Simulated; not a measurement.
Start from PbSe in the rock salt structure (space group Fm-3m, No. 225; a = 6.2178 Å). Axes: x, y, z lie along the cube axes.

Structures relaxed with PBE/PAW, scalar-relativistic without spin-orbit coupling.

Base:

Simulated powder pattern, Cu Kα1, λ = 1.54056 Å (kinematic, ideal powder, no thermal factors, no anomalous dispersion; the 8 strongest lines at most, above 2 %, up to 2θ = 90°):

| 2θ (°) | I/Imax (%) | hkl |
|---|---|---|
| 24.78 | 36 | (111) |
| 28.69 | 100 | (200) |
| 41.02 | 77 | (220) |
| 48.52 | 19 | (311) |
| 50.83 | 28 | (222) |
| 59.41 | 13 | (400) |
| 67.29 | 37 | (420) |
| 74.73 | 27 | (422) |

Now apply this change: tensor shear ε_xy = +0.57 % (engineering shear γ = 0.0114), atoms relaxed at fixed cell.

After the change:

Simulated powder pattern, Cu Kα1, λ = 1.54056 Å (kinematic, ideal powder, no thermal factors, no anomalous dispersion; the 8 strongest lines at most, above 2 %, up to 2θ = 90°):

```
2θ (°)  d (Å)  I/Imax (%)       hkl
------  -----  ----------  --------
24.69   3.603          18     (111)
24.88   3.576          18  (1 -1 1)
28.69   3.109         100     (002)
41.02   2.198          52     (202)
50.62   1.802          14     (222)
51.03   1.788          14  (2 -2 2)
59.41   1.554          13     (004)
67.29   1.390          24     (204)
```

The indices refer to the base's conventional cell; one index is shown for lines that coincide. The space group is now Immm (No. 71).

The cells carry an imposed strain or load. No phonon test of stability was made.
